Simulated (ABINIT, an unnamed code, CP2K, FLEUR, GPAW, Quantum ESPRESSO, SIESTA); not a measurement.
## One structure in several programs: RuAl (P1, 2 atoms in the cell)

Self-consistent single point.

```xyz
2
Lattice="2.9900 0.0000 0.0000 0.0000 2.9900 0.0000 0.0000 0.0000 2.9900" Properties=species:S:1:pos:R:3 pbc="T T T"
Al     1.4876     1.4713     1.4788
Ru     0.0074     0.0237     0.0162
```

Shared settings, as the unnamed code writes them: kpoints.mp_grid.grid = 7 7 7; scf.occupations.method = gaussian; scf.occupations.width = 0.05 eV. Potentials and cutoffs stand in the table.

```json
[
 {"code": "CP2K", "model": "PBEsol, GPW, DZVP-MOLOPT-SR-GTH basis, GTH-PBE potentials (GTH_POTENTIALS)", "pressure (GPa)": "-1.23", "largest force (eV/Å)": "0.474", "cutoff": "grid 500 Ry"},
 {"code": "unnamed code", "model": "PBEsol, default PAW files made with PBE", "pressure (GPa)": "-2.79", "largest force (eV/Å)": "0.451", "cutoff": "default"},
 {"code": "ABINIT", "model": "PBEsol, PAW (JTH v2.0 PBE PAW, files made for PBE)", "pressure (GPa)": "-2.06", "largest force (eV/Å)": "0.457", "cutoff": "21 Ha"},
 {"code": "FLEUR", "model": "PBEsol, all-electron FLAPW (FLEUR), scalar-relativistic valence", "pressure (GPa)": "–", "largest force (eV/Å)": "0.468", "cutoff": "Kmax 4.5 1/bohr"},
 {"code": "Quantum ESPRESSO", "model": "PBEsol, SSSP 1.1.2 efficiency (PBE) pseudopotentials", "pressure (GPa)": "-2.97", "largest force (eV/Å)": "0.453", "cutoff": "60 Ry"},
 {"code": "GPAW", "model": "PBEsol, GPAW PAW datasets PBEsol (made by gpaw-setup)", "pressure (GPa)": "-1.96", "largest force (eV/Å)": "0.460", "cutoff": "600 eV"},
 {"code": "SIESTA", "model": "GGA PBEsol, numerical atomic orbitals DZP, PseudoDojo PBEsol standard norm-conserving potentials (rewritten from UPF to PSML)", "pressure (GPa)": "-1.75", "largest force (eV/Å)": "0.524", "cutoff": "grid 300 Ry"}
]
```

A dash marks a value that a program does not give, or that is left out as unsure.

On the unnamed code's run: spin polarisation is off.

The spread over the programs that give each value: pressure within 1.74 GPa; largest force within 0.073 eV/Å.

CP2K and SIESTA use small atom-centred bases, whose incompleteness enters pressures, forces and empty levels differently from a plane-wave cutoff. FLEUR treats all electrons, but the usual bases taken here (sphere radii, linearisation, local orbitals, empty states) were not tested for convergence, so the values are no reference for the others. The unnamed code's pressure is given at a fixed set of plane waves, as the other plane-wave codes print theirs; with its correction for the finite basis it is -2.74 GPa. In the pressure, CP2K (by 1.19) lies more than 1 GPa from the median of the plane-wave programs.

The starting cell has typed, rounded lattice constants, without a prior relaxation at this level. Its atoms were displaced at random from the sites of space group no. 221.

Left out of this page: Elk (not drawn, or without a comparable value).

Keys are those of the unnamed code.
